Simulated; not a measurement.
Consider a 80-atom cell of (Ga,Al)2O3 started in the beta-gallia structure, site fractions Ga 0.750, Al 0.250, short-range order 0.00 among the nearest mixed sites of the first mixed sublattice (0 is random, a negative value favours unlike neighbours), space group P1 at the end. Its start:

```xyz
80
Lattice="-0.0001 -6.0886 -0.0001 11.9634 0.0002 -2.9347 -0.0020 0.0001 11.6538" Properties=species:S:1:pos:R:3 pbc="T T T"
Ga     1.0613    -0.0155     4.3508
Ga     1.0594     0.0159    10.1970
Ga     1.0743    -3.0260     4.3585
Ga     1.0368    -3.0602    10.2008
Ga     7.0768    -1.5196     2.9099
Ga     7.0562    -1.4965     8.7358
Al     7.0621    -4.5739     2.8954
Ga     7.0922    -4.5925     8.7373
Ga    10.8208     0.0083    -1.4672
Ga    10.8823    -0.0052     4.3350
Ga    10.8440    -3.0509    -1.4742
Al    10.8592    -3.0408     4.3397
Al     4.9511    -1.4978    -0.0218
Ga     4.8797    -1.5183     5.8457
Al     4.9494    -4.5930    -0.0207
Ga     4.8670    -4.5691     5.8387
Al     7.8505    -0.0047    -0.0269
Ga     7.8842     0.0160     5.7018
Ga     7.8205    -3.0403    -0.1101
Ga     7.8932    -3.0614     5.7059
Ga     1.8987    -1.5219     1.3460
Ga     1.8848    -1.5248     7.2252
Ga     1.9047    -4.5662     1.3628
Ga     1.8826    -4.5633     7.2011
Ga     4.1282     0.0003     2.9555
Al     4.0901     0.0039     8.8224
Ga     4.1357    -3.0447     2.9528
Ga     4.1119    -3.0479     8.9150
Al    10.0369    -1.5244     1.4956
Ga    10.0570    -1.5155     7.3790
Ga    10.0387    -4.5517     1.5754
Al    10.0539    -4.5636     7.2933
O      1.9685     0.0065     0.1439
O      1.9256    -0.0115     5.9916
O      1.9759    -3.0508     0.1330
O      1.9858    -3.0341     5.9766
O      7.8855    -1.4574    -1.2613
O      7.9883    -1.5240     4.5105
O      7.9020    -4.6309    -1.2412
O      7.9231    -4.5659     4.4457
O     10.0091    -0.0574     2.7040
O      9.9951     0.0695     8.5305
O     10.0294    -2.9759     2.7536
O      9.9988    -3.1056     8.5260
O      4.0564    -1.5245     4.1809
O      4.1098    -1.4530    10.0616
O      4.0200    -4.5650     4.1877
O      4.1056    -4.6358    10.0655
O      2.0835    -0.0105     2.7623
O      2.1150     0.0055     8.6451
O      2.0859    -3.0334     2.7558
O      2.0815    -3.0519     8.6315
O      8.0644    -1.4778     1.3082
O      8.0661    -1.5227     7.1395
O      8.0039    -4.6205     1.3472
O      8.1085    -4.5625     7.1417
O      9.8151    -0.0521     0.1299
O      9.9065     0.0627     5.9493
O      9.8556    -2.9981     0.1531
O      9.9230    -3.1163     5.8939
O      3.9843    -1.5136     1.5123
O      3.9229    -1.4636     7.4708
O      3.9740    -4.5752     1.5113
O      3.9171    -4.6235     7.4664
O      5.9419    -0.0013     0.0461
O      5.9469     0.0048     5.8536
O      5.8598    -3.0452     0.0093
O      5.9372    -3.0485     5.8708
O     11.8904    -1.5179    -1.4620
O     11.8787    -1.5772     4.4057
O     11.9053    -4.5694    -1.4122
O     11.8746    -4.5120     4.3558
O      6.0774     0.0427     2.8677
O      5.9800     0.0108     8.6739
O      6.0913    -3.0901     2.8422
O      6.0540    -3.0538     8.7051
O     -0.0307    -1.5241     4.3103
O      0.0193    -1.5179    10.1470
O      0.0245    -4.5616     4.3249
O     -0.0296    -4.5707    10.1421
```

The mixing enthalpy is taken against the end members in the beta-gallia type (which need not be the stable form of Al2O3), relaxed in the same cell and mesh.

All values below come from PBE (plane waves to 420 eV, PAW). Spin–orbit coupling is left out; PBE gaps are too small against experiment. Its k-point mesh 4×2×2, Fermi–Dirac width 0.01 eV.

```
end member  weight  volume per atom (Å³)
----------  ------  --------------------
Ga2O3        0.750                 10.97
Al2O3        0.250                  9.65
```

Problem. Predict the alloy's volume, bond lengths, mixing enthalpy and gap.

Solution. 
```
Quantity                                                                                                Value
----------------------------------------------------------  -------------------------------------------------
volume per atom                                                                                      10.63 Å³
Ga–O bonds (within 1.22 times the sum of covalent radii)        1.960 Å on average, from 1.843 to 2.171 (120)
Al–O bonds (within 1.22 times the sum of covalent radii)         1.892 Å on average, from 1.773 to 2.040 (40)
mixing enthalpy per site of the mixed sublattice                                                       14 meV
departure of the mean lattice parameter from Vegard's line  under 0.15 %, inside the noise of the relaxations
PBE gap over the mesh and listed points off it                                                        2.46 eV
```
